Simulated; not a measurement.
**NiAs-type CoSb, enthalpy of formation**

Reference value: -0.217 ± 0.04 eV/atom (measured, 298 K, copied from a table, unchecked, not corrected to a static lattice; as tabulated in Wang et al. (2021), doi:10.1038/s41598-021-94550-5).

```csv
level (code),value (eV/atom)
LDA,(withheld)
PBE,(withheld)
PBE-D4,-0.218
rVV10,-0.064
r²SCAN-D4,-0.063
PBE0-D3(BJ),-0.090
r²SCAN0,0.284
```

**Question.** Complete the blanks.

**Answer.** 
- LDA, value (eV/atom): -0.247
- PBE, value (eV/atom): -0.136

Differences against the reference: LDA -0.030 eV/atom, PBE +0.081 eV/atom, PBE-D4 -0.001 eV/atom, rVV10 +0.153 eV/atom, r²SCAN-D4 +0.154 eV/atom, PBE0-D3(BJ) +0.127 eV/atom, r²SCAN0 +0.501 eV/atom.

Once the reference is moved by up to 0.100 eV/atom (a margin picked here for doubts on the reference and the settings, and for temperature and zero-point motion) and values within 0.010 eV/atom count as equal, the nearest can be PBE-D4 (-0.001 eV/atom), LDA (-0.030 eV/atom), PBE (+0.081 eV/atom) or PBE0-D3(BJ) (+0.127 eV/atom). Of all the levels listed, r²SCAN0 (+0.501 eV/atom) misses by most. Within the reference's own bar: LDA, PBE-D4.

The reference isn't brought to a static lattice, while the calculations are for one, so the differences are not the levels' errors alone.  Density-functional levels without +SOC have no spin–orbit coupling, which shifts binding energies of heavy elements. PBE, rVV10: antimony, which serves as a reference, has a cell well above its measured volume. CoSb was run without spin polarisation at every level, so a magnetic state can have been missed, above all under the hybrids PBE0-D3(BJ) and r²SCAN0. Each level is taken at its own relaxed cell. Cutoffs and k meshes differ between the levels. The program's density-functional and Hartree–Fock values are scalar-relativistic unless marked +SOC, with PAW data made under PBE.

Differences are worked out from the printed values.
